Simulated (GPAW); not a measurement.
Input and output of a self-consistent single point for Sb₂O₃ (Fd-3m, 20 atoms in the cell) (GPAW).

Computed with GPAW with LDA (Perdew-Wang 92), LCAO dzp, GPAW PAW datasets LDA (gpaw-data 1.0.1).

The change in words: lattice scaled by 0.97; h: 0.2 Å → 0.258 Å. Reference geometry:
```
CELL_PARAMETERS angstrom
      0.00000     5.66416     5.66416
      5.66416     0.00000     5.66416
      5.66416     5.66416     0.00000
ATOMIC_POSITIONS crystal
  Sb 0.36517 0.36517 0.36517
  Sb 0.34551 0.88483 0.88483
  Sb 0.36517 0.36517 0.90449
  Sb 0.88483 0.34551 0.88483
  Sb 0.90449 0.36517 0.36517
  Sb 0.88483 0.88483 0.88483
  Sb 0.36517 0.90449 0.36517
  Sb 0.88483 0.88483 0.34551
  O  0.06318 0.43682 0.43682
  O  0.18682 0.81318 0.18682
  O  0.43682 0.06318 0.06318
  O  0.81318 0.18682 0.81318
  O  0.43682 0.06318 0.43682
  O  0.18682 0.18682 0.81318
  O  0.06318 0.43682 0.06318
  O  0.81318 0.81318 0.18682
  O  0.18682 0.81318 0.81318
  O  0.43682 0.43682 0.06318
  O  0.81318 0.18682 0.18682
  O  0.06318 0.06318 0.43682
```

Reference input (self-consistent single point, DFT LDA (Perdew-Wang 92), LCAO dzp, GPAW PAW datasets LDA (gpaw-data 1.0.1)): mode = lcao; h = 0.2 Å; basis = dzp; xc = LDA; kpts = 3 3 3; mesh shift (steps) = 0 0 0; occupations.name = methfessel-paxton; occupations.width = 0.2 eV; occupations.order = 1; convergence.forces = 0.001 eV/Å; symmetry.symmorphic = false; symmetry.tolerance = 0.0005. This run's input differs from it in these lines:

```diff
@@ -4,5 +4,5 @@
 atoms = Atoms(['Sb', 'Sb', 'Sb', 'Sb', 'Sb', 'Sb', 'Sb', 'Sb', 'O', 'O', 'O', 'O', 'O', 'O', 'O', 'O', 'O', 'O', 'O', 'O'],
-              cell=[[0.000000, 5.664158, 5.664158],
-                    [5.664158, 0.000000, 5.664158],
-                    [5.664158, 5.664158, 0.000000]],
+              cell=[[0.000000, 5.494233, 5.494233],
+                    [5.494233, 0.000000, 5.494233],
+                    [5.494233, 5.494233, 0.000000]],
               scaled_positions=[[0.365170, 0.365170, 0.365170],
@@ -30,3 +30,3 @@
 calc = GPAW(mode='lcao',
-            h=0.2,
+            h=0.258,
             basis='dzp',
```

Output, abridged:

```
     iter     time        total  log10-change:
                         energy   eigst   dens  force
iter:   1 --:--:--  -101.162307        c
iter:   2 --:--:--   -98.995431        c -1.11
iter:   3 --:--:--   -93.181313        c -1.16
iter:   4 --:--:--   -93.451772        c -1.44
iter:   5 --:--:--   -92.772170        c -1.60
iter:   6 --:--:--   -92.465243        c -1.85
iter:   7 --:--:--   -92.462783        c -2.80
iter:   8 --:--:--   -92.461788c       c -3.07
iter:   9 --:--:--   -92.461688c       c -3.63
iter:  10 --:--:--   -92.461676c       c -4.09c
iter:  11 --:--:--   -92.461658c       c -4.13c -2.12
iter:  12 --:--:--   -92.461651c       c -4.24c -2.19
iter:  13 --:--:--   -92.461647c       c -4.34c -2.28
iter:  14 --:--:--   -92.461646c       c -4.45c -3.01c
Converged after 14 iterations.

Dipole moment: (40.302156, 40.302156, 40.302156) |e|*Ang

Energy contributions relative to reference atoms: (reference = -1433394.387268)

Kinetic:       +241.206204
Potential:     -221.638080
External:        +0.000000
XC:            -149.497355
Entropy (-ST):   +0.000000
Local:          +37.467585
SIC:             +0.000000
--------------------------
Free energy:    -92.461646
Extrapolated:   -92.461646

Showing only first 2 kpts
 Kpt  Band  Eigenvalues  Occupancy
  0    94      4.12086    2.00000
  0    95      4.12133    2.00000
  0    96      7.95232   -0.00000
  0    97      7.96113   -0.00000

  1    94      4.15624    2.00000
  1    95      4.38146    2.00000
  1    96      8.45093   -0.00000
  1    97      8.47671   -0.00000

Fermi level: 5.80937

Gap: 3.571 eV
Transition (v -> c):
   [... lines left out ...]
Direct gap: 3.719 eV
   [... lines left out ...]
  9 O    -0.00000    0.21369    0.00000
 10 O    -0.21369    0.00000   -0.00000
 11 O    -0.00000   -0.21369   -0.00000
 12 O     0.00000    0.21369   -0.00000
 13 O    -0.00000    0.00000    0.21369
 14 O     0.00000   -0.21369   -0.00000
 15 O    -0.00000    0.00000   -0.21369
 16 O    -0.21369    0.00000    0.00000
 17 O     0.00000   -0.00000    0.21369
 18 O     0.21369   -0.00000   -0.00000
 19 O     0.00000   -0.00000   -0.21369
```

The run converged in 14 iterations. Against the reference run the free energy goes up by 1.26 eV/atom, the largest force goes from 0.442 to 1.988 eV/Å and the gap on the mesh goes from 3.452 to 3.571 eV. Nearly all of the energy rise is a numerical error of the coarser real-space grid, not the cost of compressing the crystal, so the two energies don't give an equation of state. The change in forces mixes both effects too.

The starting cell comes from a database of published, mostly measured structures (it also holds non-ambient and calculated ones), without a prior relaxation at this level. Its lattice was rescaled by a random factor within 2.5 % of one. For this run, on top of that: lattice scaled by 0.97. Spin-orbit coupling is off. Values carry the incompleteness of an atom-centred basis. Forces in this run exceed 1 eV/Å, and on so coarse a grid they are not a reliable measure of the strain in the geometry.

Cost on one core of a shared machine: roughly 2 min.
